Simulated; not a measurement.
CuI with two functionals, x(Ag) = 0.5, 4 atoms, P-4m2

The reference is CuI in the zinc blende structure (space group F-43m, No. 216; a = 6.079 Å).

(Cell as relaxed with PBE.)

Levels (PAW): PBE (420 eV, spin-orbit coupling left out); r2SCAN (500 eV, no spin-orbit coupling).

Each level relaxes its own structure.

```
base                      PBE    r2SCAN
-------------------  --------  --------
volume per atom      28.09 Å³  27.31 Å³
lattice parameter a   6.079 Å   6.023 Å
band gap              1.10 eV   1.67 eV
```

Now apply this change: a fraction x = 0.5 of the Cu sites is given to Ag, ordered in a cell of 4 atoms (starting symmetry P-4m2) and fully relaxed.

```csv
quantity,PBE,r2SCAN
electron mass,0.16 mₑ (at Γ),0.19 mₑ (at Γ)
"valence-band top at Γ (three highest levels, from the VBM)","0.00, 0.00, -0.03 eV","0.00, 0.00, -0.04 eV"
band gap,1.01 eV,1.48 eV
"gap character (in this cell's own zone, which can be folded)",direct at Γ,direct at Γ
shift of the gap caused by the change,-0.09 eV,-0.19 eV
```

PBE's band gap lies 0.47 eV below r2SCAN's; PBE's shift of the gap caused by the change lies 0.10 eV above r2SCAN's; the two agree on the gap character. Neither level is exact; r2SCAN is the comparison here, not a measurement.

Each cell is one ordered arrangement of few atoms, which overstates ordering effects compared with a random alloy. Spin-orbit coupling, missing from the scalar runs, can matter with I. Effective masses come from finite differences of ±0.01 Å⁻¹. Stability against distortions was not tested. The final runs are not spin-polarised. k-point labels follow each cell's own Brillouin zone.
